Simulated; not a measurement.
A 16-atom cell of (Al,Ga)As started in the zinc blende structure, site fractions Al 0.125, Ga 0.875, short-range order -0.14 among the nearest mixed sites (0 is random, a negative value favours unlike neighbours), space group F-43m at the end, an ordered arrangement that its symmetry holds. The mixed sublattice has 8 sites.

The mixing enthalpy is taken against the end members in the zinc blende type, relaxed in the same cell and mesh.

Values marked by level come from PBE (plane waves to 420 eV, PAW); HSE06 (plane waves to 420 eV, PAW). Geometries and values that name no level are of the first. Scalar-relativistic, without spin–orbit coupling; PBE gaps are too small against experiment. Its k-point mesh 4×4×4, Fermi–Dirac width 0.01 eV. HSE06 ran on meshes of its own (3×3×3); its edges and gaps are taken over the mesh and over extra points off it, mostly where PBE has its edges.

```json
[
 {"cell": "AlAs", "energy at zero smearing (eV)": "-43156.916"},
 {"cell": "GaAs", "energy at zero smearing (eV)": "-69118.845"},
 {"cell": "AlGa7As8", "energy at zero smearing (eV)": "-65873.582"}
]
```

Work out the mixing enthalpy per mixed site and the interaction parameter Ω of a regular solution.

With x = 7/8 of the second end member, ΔH = [-65873.582 − 1/8 × (-43156.916) − 7/8 × (-69118.845)] / 8 = 2.7 meV against the separate end members. Ω = ΔH / x(1 − x) = 25 meV.
